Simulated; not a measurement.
Base system: MoS2 in the 3R-MoS2 type structure (space group R3m, No. 160; a = 3.175 Å, c = 18.586 Å (hexagonal axes); layered, stacked along the Cartesian z axis).

Level of theory: r2SCAN+rVV10 (PAW, no SOC), earlier PAW set.

For the base:

* **Lattice parameter a**: 6.001 bohr
* **Gap character**: indirect, T → k = (0.167, -1/2, -0.167) in the run's primitive reciprocal basis
* **Width of the top valence band**: 1.81 eV

Now apply this change: a hydrostatic pressure of 3 GPa.

Q: Predict the new lattice parameter a.

A: The lattice parameter a decreases by 0.0412 bohr, from 6.001 bohr to 5.959 bohr.

Q: Estimate the effect on the gap character.

A: The gap character changes from indirect, T → k = (0.167, -1/2, -0.167) in the run's primitive reciprocal basis to indirect, T → Γ–S₀ (56 % along).

Q: What happens to the width of the top valence band?

A: The width of the top valence band goes up by 0.19 eV, from 1.81 eV to 2.00 eV.

Load acts through the strain it causes; cell and atoms are relaxed under it. Whether these cells are dynamically stable was not tested.
